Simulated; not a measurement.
Cell and atoms of molten Si$_{16}$Ba$_{8}$O$_{40}$: The frame is taken from the liquid, at a set temperature of 2600 K (mean kinetic temperature of the stretch 2936 K), run with the CHGNet potential and a short-range wall. O atoms were pushed apart under 1.9 Å during the dynamics, to hinder bonds among them. The volume is set by the preparation, not predicted. It is a model cell: composition and starting density were chosen by hand, and all elements were melted together. The stretch lasted under a few ps.

```xyz
64
Lattice="10.0530 0.0000 0.0000 0.0000 10.0530 0.0000 0.0000 0.0000 10.0530" Properties=species:S:1:pos:R:3 pbc="T T T"
Si     9.2453     4.3194     2.0916
Si     0.2546     2.6019     3.9941
Si     0.6151     4.2889     9.2360
Si     0.6909     7.9971     1.6484
Si     6.9297     1.9249     2.0494
Si     4.0244     6.5854     2.9757
Si     0.3275     6.3570     7.1714
Si     2.9400     5.6798     0.5061
Si     4.0796     9.2806     2.5429
Si     4.3788     7.6489     5.5772
Si     5.6350     0.1595    10.0000
Si     1.0927     2.0340     6.8711
Si     2.9746     1.9717     8.4273
Si     5.2063     4.3206     4.6213
Si     3.0019     4.4398     6.1815
Si     8.4220     1.3854     6.3054
Ba     7.6109     8.3567     7.8042
Ba     7.6877     8.0912     3.8728
Ba     9.4719     0.9182     0.8106
Ba     2.9738     2.6205     2.3755
Ba     6.0964     3.5021     8.2766
Ba     3.1699     8.7737     9.1960
Ba     1.2932     8.9966     5.1704
Ba     8.2737     4.8346     5.3513
O      2.4466     1.2662     6.9753
O      5.8680     7.5726     5.6124
O      2.2866     4.1068     0.2132
O      7.1351     1.0331     9.7607
O      8.5729     5.6225     2.2749
O      6.0090     2.9703     4.6368
O      1.7686     6.3279     1.6471
O      8.8092     6.3825     6.8706
O      5.6939     8.6072     9.5669
O      1.7479     1.3779     9.4832
O      1.7736     5.3203     5.9081
O      8.1473     3.1689     2.4804
O      9.7093     1.4352     7.2151
O      3.5456     3.5419     4.5407
O      8.0878     9.8285     5.8850
O      4.6137     1.1406     8.8004
O      4.6113     0.3023     1.3464
O      9.9860     8.0821     3.0613
O      4.2233     5.3112     1.6579
O      1.3801     2.6063     5.2921
O      3.1916     3.4791     7.5363
O      7.3034     0.4395     2.9469
O      4.9510     7.9670     2.5632
O      3.1940     6.4773     9.0121
O      0.2248     8.7412     0.2641
O      2.4041     8.7011     1.7376
O      5.4843     5.8318     3.6703
O      0.6799     3.3803     7.8485
O      7.7041     2.7361     6.9077
O      0.5803     5.6291     8.5256
O      5.6576     2.6630     1.4594
O      4.7433     4.7395     6.3646
O      3.5736     0.1413     3.7022
O      3.2107     7.1418     4.3606
O      0.7034     1.2380     3.1492
O      9.8103     3.7804     0.5061
O      8.7811     2.3094     4.7935
O      0.2594     4.0262     3.3249
O      3.8550     8.7330     6.6524
O      0.9816     7.7884     7.1108
```

Level of theory: PBE, scalar-relativistic without spin-orbit coupling (plane waves to 420 eV, PAW). Sampling: the zone centre alone; Fermi-Dirac width 0.1 eV; no spin polarisation.

Question: What static pressure (without the ions' kinetic part) does the frame have on this sampling and cutoff?

Answer: -11.1 kbar

Question: Predict the force on each atom.

Answer: 
| atom | Fx | Fy | Fz |
|---|---|---|---|
| Si1 | 0.23 | -3.19 | -2.04 |
| Si2 | -1.27 | -6.56 | 2.84 |
| Si3 | 3.97 | -5.72 | 2.87 |
| Si4 | 4.96 | -0.03 | -0.18 |
| Si5 | 0.04 | -0.24 | 3.66 |
| Si6 | 3.48 | -1.97 | -1.39 |
| Si7 | 3.14 | 2.00 | -1.16 |
| Si8 | -0.92 | 0.19 | -1.82 |
| Si9 | -4.56 | 3.53 | -2.31 |
| Si10 | -4.35 | 2.74 | 1.77 |
| Si11 | 0.46 | 1.45 | -0.42 |
| Si12 | -2.34 | 3.77 | -1.34 |
| Si13 | 0.57 | -2.23 | 1.51 |
| Si14 | -3.18 | -1.13 | 0.30 |
| Si15 | 4.50 | -4.06 | -1.20 |
| Si16 | -1.83 | 1.15 | -4.82 |
| Ba17 | -0.96 | 0.67 | 0.98 |
| Ba18 | -1.06 | 0.95 | -1.31 |
| Ba19 | 1.35 | -0.06 | -0.11 |
| Ba20 | 1.06 | -1.47 | -0.81 |
| Ba21 | -1.34 | -0.31 | 1.68 |
| Ba22 | -2.01 | 0.78 | -0.82 |
| Ba23 | 1.19 | 2.00 | -1.96 |
| Ba24 | -1.34 | -3.35 | -3.17 |
| O25 | 1.60 | -2.23 | 1.33 |
| O26 | 4.59 | -1.05 | 0.09 |
| O27 | -1.41 | 1.75 | -1.83 |
| O28 | -2.10 | -1.46 | 1.15 |
| O29 | -1.64 | 5.08 | 0.46 |
| O30 | 1.49 | 1.78 | -0.41 |
| O31 | -0.21 | 0.41 | -1.09 |
| O32 | 0.68 | 0.34 | 0.62 |
| O33 | 0.75 | 2.49 | 0.21 |
| O34 | 2.87 | 1.76 | -1.55 |
| O35 | -3.45 | 2.47 | 1.30 |
| O36 | -1.38 | -3.20 | -1.79 |
| O37 | 1.72 | -3.28 | 0.65 |
| O38 | 0.59 | 4.33 | 2.25 |
| O39 | 0.39 | 2.51 | 1.23 |
| O40 | -1.63 | 1.40 | 0.03 |
| O41 | 1.04 | -1.39 | -1.47 |
| O42 | 0.73 | -0.01 | -0.78 |
| O43 | -2.74 | 2.91 | 0.19 |
| O44 | -2.18 | -0.09 | 0.94 |
| O45 | 0.01 | -1.42 | 2.07 |
| O46 | -0.70 | 3.33 | -3.40 |
| O47 | 0.27 | -2.36 | 0.01 |
| O48 | 0.03 | -3.33 | 4.25 |
| O49 | -0.40 | -2.02 | 1.25 |
| O50 | 0.82 | 0.28 | 1.04 |
| O51 | -1.68 | -2.68 | 1.98 |
| O52 | 0.11 | 0.28 | 0.95 |
| O53 | -0.45 | -1.11 | 0.37 |
| O54 | -0.77 | 2.74 | 1.54 |
| O55 | 0.65 | -0.18 | 0.14 |
| O56 | -0.26 | 2.11 | -2.61 |
| O57 | 0.29 | -0.46 | 1.02 |
| O58 | 1.60 | -0.47 | 0.36 |
| O59 | -0.58 | 2.51 | 0.16 |
| O60 | -0.71 | 1.00 | -0.21 |
| O61 | 2.56 | -0.65 | 0.61 |
| O62 | 1.29 | 1.63 | -0.74 |
| O63 | -0.83 | -1.89 | -1.79 |
| O64 | -0.76 | -0.73 | 0.70 |
(forces in eV/Å)
